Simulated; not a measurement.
Mo, response to strain

Start from Mo in the bcc (W type) structure (space group Im-3m, No. 229; relaxed with 0.1 eV smearing).

```xyz
1
Lattice="-1.5558 1.5558 1.5558 1.5558 -1.5558 1.5558 1.5558 1.5558 -1.5558" Properties=species:S:1:pos:R:3 pbc="T T T"
Mo     0.0000     0.0000     0.0000
```

Cartesian axes are those of the cell as printed.

Strains are applied to the cell and any free atomic positions relax; under biaxial strain the out-of-plane vector relaxes too.

Calculations: LDA, PAW, 420 eV (no SOC).

Candidates:
(a) biaxial strain −2.50 %, plane normal [001], relaxed out of plane
(b) biaxial strain −1.00 %, plane normal [001], relaxed out of plane
(c) biaxial strain −0.50 %, plane normal [001], relaxed out of plane
(d) biaxial strain +1.50 %, plane normal [001], relaxed out of plane

Order them by out-of-plane strain, highest first.

(a) biaxial strain −2.50 %, plane normal [001], relaxed out of plane (+1.94 %), (b) biaxial strain −1.00 %, plane normal [001], relaxed out of plane (+0.73 %), (c) biaxial strain −0.50 %, plane normal [001], relaxed out of plane (+0.36 %), (d) biaxial strain +1.50 %, plane normal [001], relaxed out of plane (-1.02 %)

No phonon test of stability was made. The final runs are not spin-polarised.
